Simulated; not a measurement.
Take PbSe in the rock salt structure (space group Fm-3m, No. 225; a = 6.1777 Å) as the base.

Method: r2SCAN, PAW, cutoff 500 eV, no SOC, earlier PAW set.

For the base:

Valley order: L along ⟨111⟩ 0.67 eV; a point along ⟨110⟩, about 0.6 Å⁻¹ from Γ 1.47 eV

One thing is altered: an isotropic linear strain of −1.99 %; the atoms relax in the strained cell.

Predict the new valley order.

The valley order (the lowest conduction-band minima on the path, energy above the VBM, named in the base's zone) goes from L along ⟨111⟩ 0.67 eV; a point along ⟨110⟩, about 0.6 Å⁻¹ from Γ 1.47 eV to L along ⟨111⟩ 0.46 eV; a point along ⟨110⟩, about 0.6 Å⁻¹ from Γ 1.32 eV.

The gap at L thus shrinks on compression, and the mean gap deformation potential ΔEg/Δln V amounts to +3.5 eV.

With Pb present, leaving out spin-orbit coupling can change the band edges. No phonon test of stability was made.
